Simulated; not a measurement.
Start from Pd in the fcc (Cu type) structure (space group Fm-3m, No. 225; a = 3.945 Å; relaxed with 0.1 eV smearing). Axes: x, y, z lie along the cube axes.

Level of theory: PBE (PAW, spin-orbit coupling left out), earlier PAW set.

A first run, uniaxial strain ε_xx = −2.50 %, gives secant values C11 ≈ 220 GPa and C12 ≈ 160 GPa from its stress. A second run applies biaxial strain +1.86 %, plane normal [001], relaxed out of plane.

What does linear elasticity predict for −ε⊥/ε∥ in the second run, and what does the run give?

Linear elasticity: 2 C12/C11 = 1.45. The run gives 1.48; any difference comes from nonlinear terms at these strains and numerical noise.

Stability against distortions was not tested. All final runs are without spin polarisation.
